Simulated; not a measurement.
The starting structures come from a database of crystals and need not be the phases stable at ambient conditions.

Here is the system:

```yaml
crystal:
  lattice:
    - [4.27715, 0.00000, 0.00000]
    - [0.00000, 5.28470, 0.00000]
    - [2.13857, 0.00000, 3.70412]
  atoms:
    - { symbol: Ba, position: [0.00000, 0.99905, 0.00000] }
    - { symbol: Ga, position: [0.66667, 0.45728, 0.66667] }
    - { symbol: Si, position: [0.33333, 0.54136, 0.33333] }
    - { symbol: H, position: [0.66667, 0.12861, 0.66667] }
```

Space group of this cell: P3m1. The cell is taken as given.

Transport runs along the normal of the first two printed cell vectors, the (100) plane of the conventional cell.

The gap is the functional's own. No spin-orbit coupling. Mid-gap values are interpolated on the energy grid.

Compute, with r2SCAN, the band gap and the smallest decay constant κ at mid-gap.

Gap 0.81 eV on a 8×6×8 mesh; κ = 0.076 1/Å, at (0.000, 0.500) of the in-plane reciprocal vectors. At the zone centre, at the nearest computed energy, the slowest state has κ = 0.09 1/Å.
